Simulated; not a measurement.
The reference is AlP in the zinc blende structure (space group F-43m, No. 216; a = 5.5073 Å). Axes: x, y, z lie along the cube axes.

Calculations: PBE, spin-orbit coupling left out, earlier PAW set.

Base values:

| Property | Result |
|---|---|
| Electron mass | 0.81 mₑ along k, 0.25 mₑ across (at X) |
| Smallest direct gap | 3.09 eV |
| Valence-band top at Γ | 0.00, 0.00, 0.00 eV |
| Band gap | 1.63 eV |

The change: uniaxial strain ε_xx = −5.84 %, all other strain components held at zero; the atoms relax in the strained cell.

Q: What happens to the electron mass?

A: The electron mass changes from 0.81 mₑ along k, 0.25 mₑ across (at X) to 0.76 mₑ along k, 0.27 mₑ across (at X).

Q: How does this affect the stress?

A: The stress (xx, yy, zz, yz, xz, xy; compression positive) is (7.57, 4.42, 4.42, 0.00, 0.00, 0.00) GPa.

Q: Predict the new smallest direct gap.

A: The smallest direct gap grows by 0.30 eV, from 3.09 eV to 3.39 eV.

Q: What happens to the valence-band top at Γ?

A: The valence-band top at Γ (three highest levels, from the VBM) becomes 0.00, -0.26, -0.26 eV (base: 0.00, 0.00, 0.00 eV).

Q: Predict the new band gap.

A: The band gap shrinks by 0.497 eV to 1.14 eV.

Masses are band curvatures over ±0.01 Å⁻¹ around the edge. Along k means along the line from Γ to the band edge. Stability against distortions was not tested.
